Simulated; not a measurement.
An input (PBE/PAW, without spin-orbit coupling):

Input:
```yaml
crystal:
  lattice:
    - [0, 3.2106242596, 3.091831162]
    - [3.2106242596, 0, 3.091831162]
    - [3.2106242596, 3.2106242596, 0]
  atoms:
    - { symbol: Ge, position: [0, 0, 0] }
    - { symbol: Mg, position: [0.25, 0.25, 0.25] }
    - { symbol: Mg, position: [0.75, 0.75, 0.75] }
basis: { ecutwfc: 420, ecutrho_ratio: 4, xc_grid: 2, fft_grid_basis: typed }
kpoints: { mp_grid: { grid: [9, 9, 9] } }
hamiltonian:
  xc: pbe
  dispersion: none
  pseudopotentials: { kind: paw }
scf: { occupations: { method: fermi_dirac, width: 0.05 }, convergence: { dr2_threshold: 0.0000000003 } }
relax: { f_tol: 0.005, max_steps: 50 }
output: { forces: true, stress: true }
checkpoint: { write: state.ck, write_every: 1000 }
```

### Question
Which symmetry and how many k-points will the program report, and about how many plane waves at Γ?

### Answer
Space group I4/mmm (ITA 139) with 16 operations, k-points 75 of 729, and 1235 plane waves at Γ.

### Question
And the final pressure?

### Answer
2.04 GPa (compression positive).

The mesh was chosen for an insulator and is coarse for the gapless case. The cells carry an imposed strain or load. Stability against distortions was not tested. All final runs are without spin polarisation. The cell was made from Mg2Ge in the anti-fluorite structure (space group Fm-3m, No. 225) by this change: uniaxial strain ε_zz = −3.70 %.
